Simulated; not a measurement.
## A computed series for NaF: response to strain

Start from NaF in the rock salt structure (space group Fm-3m, No. 225; a = 4.629 Å). Axes: x, y, z lie along the cube axes.

Strains are applied to the cell and any free atomic positions relax; under biaxial strain the out-of-plane vector relaxes too.

Calculations: PBEsol (plane waves to 420 eV, PAW, spin-orbit coupling left out).

Notes on the quantities. in-plane stress: mean in-plane stress (compression positive).

```json
[
 {"case": "biaxial strain −2.08 %, plane normal [111], relaxed out of plane", "out-of-plane strain": "+1.47 %", "in-plane stress": "+2.1 GPa"},
 {"case": "biaxial strain −1.67 %, plane normal [111], relaxed out of plane", "out-of-plane strain": "+1.18 %", "in-plane stress": "+1.7 GPa"},
 {"case": "biaxial strain −0.42 %, plane normal [111], relaxed out of plane", "out-of-plane strain": "+0.29 %", "in-plane stress": "+0.4 GPa"},
 {"case": "biaxial strain +0.42 %, plane normal [111], relaxed out of plane", "out-of-plane strain": "-0.29 %", "in-plane stress": "-0.4 GPa"},
 {"case": "biaxial strain +0.83 %, plane normal [111], relaxed out of plane", "out-of-plane strain": "[?]", "in-plane stress": "[?]"},
 {"case": "biaxial strain +1.25 %, plane normal [111], relaxed out of plane", "out-of-plane strain": "-0.90 %", "in-plane stress": "-1.1 GPa"},
 {"case": "biaxial strain +1.67 %, plane normal [111], relaxed out of plane", "out-of-plane strain": "-1.20 %", "in-plane stress": "-1.5 GPa"},
 {"case": "biaxial strain +2.08 %, plane normal [111], relaxed out of plane", "out-of-plane strain": "-1.50 %", "in-plane stress": "-1.8 GPa"},
 {"case": "biaxial strain +2.50 %, plane normal [111], relaxed out of plane", "out-of-plane strain": "-1.81 %", "in-plane stress": "-2.1 GPa"}
]
```

**Question.** Complete the table.

**Answer.** 
- biaxial strain +0.83 %, plane normal [111], relaxed out of plane, out-of-plane strain: -0.60 %
- biaxial strain +0.83 %, plane normal [111], relaxed out of plane, in-plane stress: -0.8 GPa

Stability against distortions was not tested.

The program is a quantum-chemistry and plane-wave code.
